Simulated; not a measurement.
Antifluorite Rb2S, treated with PBEsol (PAW).

Settings: plane-wave cutoff 520 eV, 8×8×8 k mesh, Fermi–Dirac smearing 0.01 eV, scalar-relativistic PAW data made under PBE.

The cell is scaled about its equilibrium volume:

| V (Å³/atom) | P (GPa) | direct gap at Γ (eV) | smallest gap on the k mesh (eV) |
|---|---|---|---|
| 35.393 | 1.25 | 2.643 | 2.120 |
| 36.146 | 0.79 | 2.568 | 2.079 |
| 36.899 | 0.37 | 2.496 | 2.038 |
| 37.652 | 0.00 | 2.427 | 1.998 |
| 38.405 | -0.33 | 2.361 | 1.959 |
| 39.158 | -0.63 | 2.298 | 1.921 |
| 39.911 | -0.90 | 2.238 | 1.884 |

The fundamental gap (2.00 eV at the equilibrium volume, with added k points) lies elsewhere than Γ–Γ.

Spin–orbit coupling is not included.

The program is a first-principles code.
